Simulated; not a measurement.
Where the default PAW files enter, the runs use the earlier of the program's two default sets.

Consider the following.

```
Al2O3
1.0
    4.80503     0.00000     0.00000
   -2.40252     4.16128     0.00000
    2.40251     1.38709     4.37208
Al O
4 6
Direct
  0.70420   0.85210   0.44370
  0.29580   0.14790   0.55630
  0.29580   0.64790   0.05630
  0.70420   0.35210   0.94370
  0.50000   0.44386   0.75000
  0.50000   0.55614   0.25000
  0.80614   0.05614   0.75000
  0.19386   0.94386   0.25000
  0.19386   0.75000   0.75000
  0.80614   0.25000   0.25000
```

Space group of this cell: R-3c, corundum. The cell is taken as given; by r2SCAN its mean pressure is -7.1 GPa.

Level of theory: r2SCAN (plane waves, PAW).

The current runs along the normal of the first two printed vectors; no spin-orbit coupling. Scaled by the factor s: the length along the current (ions clamped). The meshes follow the cell: 10×10×10 and 12×12 across at s = 0.97, 8×8×8 and 12×12 across at s = 1.00, 8×8×8 and 12×12 across at s = 1.03.

```tsv
s	mean pressure (GPa)	slowest mid-gap decay constant κ (1/Å)
0.97	0.0	?
1.00	-7.1	0.392
1.03	-13.1	0.374
```

### Question
Take the slope of the slowest mid-gap decay constant κ against ln s from the two given rows, extrapolate to s = 0.97, and say what the run there gives.

### Answer
Slope = (0.374 − 0.392) / ln 1.03 = -0.609 1/Å. The line gives 0.392 + (-0.609) × ln 0.97 = 0.411 1/Å. The run gives 0.409 1/Å, which agrees with the line: a difference of 0.002 1/Å is no more than the rounding of the two given values can cause.
